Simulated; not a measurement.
Starting structure for a constructed model of the (111) surface of fcc Au, a layer of Cr in place of the second plane (bottom of the slab: a bare face, its two planes held).

```
CELL_PARAMETERS angstrom
      2.93959     0.00000     0.00000
     -1.46980     2.54576     0.00000
      0.00000     0.00000    28.50000
ATOMIC_POSITIONS crystal
  Au 0.33333 0.66667 0.28883
  Au 0.66667 0.33333 0.37304
  Au 0.00000 0.00000 0.45726
  Au 0.33333 0.66667 0.54148
  Cr 0.66667 0.33333 0.62632
  Au 0.00000 0.00000 0.71117
```

Level of theory: PBE (plane waves to 420 eV, PAW).

Set-up: 6 atoms, 12.0 Å thick at the start; mesh 15x15x1; 0.1 eV smearing; dipole correction on; 2 atoms held, the rest relaxed; symmetry of the start imposed; spin-polarised, no spin-orbit, no U. Held atoms (counted from 1): 1, 2.

Task: Which atoms move most when this structure relaxes, how far, and what energy is gained?

Result: the energy falls by 0.19 eV. The run ends with a moment of 3.9 μB a cell. It is one candidate, not shown to be the stable structure of the face. Moves over a fifth of the largest (Å, atoms counted from 1):

```
atom    Δx    Δy     Δz
----  ----  ----  -----
Au6   0.00  0.00  -0.46
Cr5   0.00  0.00  -0.21
```

Path of the relaxation:

```csv
step,E − E_final (eV),largest force component (eV/Å)
1,0.191,0.790
2,0.032,0.267
3,0.003,0.063
4,0.000,0.005
```
